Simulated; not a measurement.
## fcc Al (0 0 1) on 3C silicon carbide (0 0 1) (film strained to the substrate, faces as cut)

A periodic stack without vacuum, fcc Al (0 0 1) on 3C silicon carbide (0 0 1) (film strained to the substrate, faces as cut): substrate slab C20Si24, film Al30, surface cells [[2, 0], [2, 2]] and [[-3, -1], [-1, -2]], film strained by -3.1 and -3.1 %, faces Si/Si and Al/Al as cut (like faces can put a slab off its formula).

The start was prepared with a machine-learned potential, and the result is one local minimum, with the in-plane cell held and forces under 0.04 eV/Å; the film can end far from its bulk form.

The numbers are results of PBE (plane waves to 420 eV, PAW), not measurements. Spin–orbit coupling is left out; the runs are not spin-polarised; PBE gaps are too small against experiment. Its k-point mesh 4×4×1, Fermi–Dirac width 0.05 eV.

The interface area is 38.4 Å², the period is 25.80 Å and the gaps between the outermost planes at the two interfaces comes out as 1.97 and 1.98 Å. The Al–Si contacts across the interfaces within 1.22 times the sum of covalent radii comes out as 12, mean 2.61 Å, the hole barrier (PBE) is 1.09 eV and the electron barrier (PBE) is 0.29 eV.

```
Al15C10Si12
1.0
    6.19407     0.00000     0.04808
    0.00000     6.19426     0.00099
    1.74860     0.77839    25.81015
C Si Al
20 24 30
Direct
  0.99353   0.20752   0.08714
  0.49607   0.21147   0.08690
  0.99105   0.70284   0.08709
  0.49355   0.70703   0.08720
  0.93920   0.18516   0.25672
  0.44075   0.18456   0.25667
  0.93973   0.68668   0.25672
  0.44127   0.68615   0.25671
  0.21716   0.94657   0.17098
  0.71715   0.94657   0.17104
  0.21676   0.44626   0.17254
  0.71656   0.44626   0.17281
  0.89126   0.16184   0.42631
  0.38666   0.16390   0.42656
  0.88715   0.66392   0.42604
  0.38277   0.66697   0.42640
  0.16397   0.92521   0.34062
  0.66320   0.92478   0.34236
  0.16393   0.42495   0.34090
  0.66310   0.42452   0.34241
  0.98014   0.95075   0.12813
  0.48113   0.95344   0.12812
  0.97872   0.45025   0.13067
  0.48105   0.45301   0.13062
  0.75946   0.24949   0.04419
  0.25639   0.26800   0.04608
  0.75478   0.67700   0.04433
  0.25646   0.65815   0.04615
  0.92534   0.93059   0.29922
  0.42841   0.93011   0.29918
  0.92558   0.43051   0.29910
  0.42825   0.42994   0.29904
  0.70337   0.18954   0.21422
  0.20324   0.18969   0.21434
  0.70378   0.69263   0.21422
  0.20384   0.69244   0.21433
  0.90801   0.90625   0.46849
  0.33881   0.91017   0.46981
  0.92974   0.40884   0.46697
  0.31902   0.40948   0.46752
  0.65071   0.16879   0.38534
  0.15251   0.16860   0.38284
  0.64812   0.66966   0.38521
  0.14971   0.67101   0.38273
  0.68316   0.61313   0.63326
  0.28599   0.81009   0.63563
  0.48367   0.20518   0.63405
  0.08350   0.40861   0.63606
  0.88107   0.00674   0.63519
  0.80305   0.31796   0.55817
  0.40550   0.51937   0.55657
  0.60675   0.91576   0.54608
  0.20733   0.12113   0.55762
  0.01150   0.71958   0.55615
  0.63362   0.58870   0.79680
  0.23522   0.78953   0.79743
  0.43238   0.18795   0.79670
  0.03434   0.39039   0.79700
  0.83534   0.98883   0.79755
  0.75848   0.30180   0.71614
  0.35900   0.49655   0.71590
  0.55890   0.89923   0.71648
  0.15685   0.09816   0.71671
  0.95931   0.69892   0.71601
  0.58123   0.56859   0.95671
  0.18294   0.77199   0.95583
  0.38695   0.16825   0.95631
  0.98665   0.37325   0.95663
  0.78219   0.96922   0.96726
  0.71097   0.27795   0.87790
  0.30934   0.48031   0.87728
  0.51294   0.88002   0.87997
  0.10469   0.07952   0.87985
  0.90678   0.68227   0.87786
```
